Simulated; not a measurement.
```xyz
28
Lattice="3.2656 0.0000 0.0000 0.0000 4.6181 0.0000 0.0000 0.0000 22.6371" Properties=species:S:1:pos:R:3 pbc="T T T"
B      0.0000    -0.2391    -0.1290
P      1.6328     0.8853     0.0445
B      1.6328     2.0520     1.6105
P      0.0000     3.1906     1.5397
B      0.0000    -0.2514     3.1599
P      1.6328     0.8931     3.1894
B      1.6328     2.0499     4.7785
P      0.0000     3.1987     4.7785
B      0.0000    -0.2514     6.3971
P      1.6328     0.8931     6.3676
B      1.6328     2.0520     7.9465
P      0.0000     3.1906     8.0173
B      0.0000    -0.2391     9.6860
P      1.6328     0.8853     9.5125
Zn     1.6328     2.4458    11.1759
O      0.0000     3.7100    11.0485
Zn     0.0000     0.2837    12.7910
O      1.6328     1.4260    12.8879
Zn     1.6328     2.6056    14.4871
O      0.0000     3.7598    14.4339
Zn     0.0000     0.2828    16.0971
O      1.6328     1.4362    16.0971
Zn     1.6328     2.6056    17.7070
O      0.0000     3.7598    17.7602
Zn     0.0000     0.2837    19.4031
O      1.6328     1.4260    19.3063
Zn     1.6328     2.4458    21.0182
O      0.0000     3.7100    21.1456
```

Level of theory: PBE (plane waves to 420 eV, PAW). Spin–orbit coupling is left out; PBE gaps are too small against experiment. Its k-point mesh 7×5×1, Fermi–Dirac width 0.01 eV.

Q: This cell holds two materials in layers. Name them, and give its gap.

A: A (110) superlattice of 7 layers of BP and 7 of ZnO (both in the zinc blende type), in-plane lattice that of ZnO; the cell holds B7P7Zn7O7 (ZnO held in this type, which need not be the stable form).
| Property | Result |
|---|---|
| strain of bulk BP held on this lattice, in plane and along the normal | +1.54 %, then -0.34 % |
| PBE gap of the superlattice over the mesh and listed points off it | 0.07 eV |
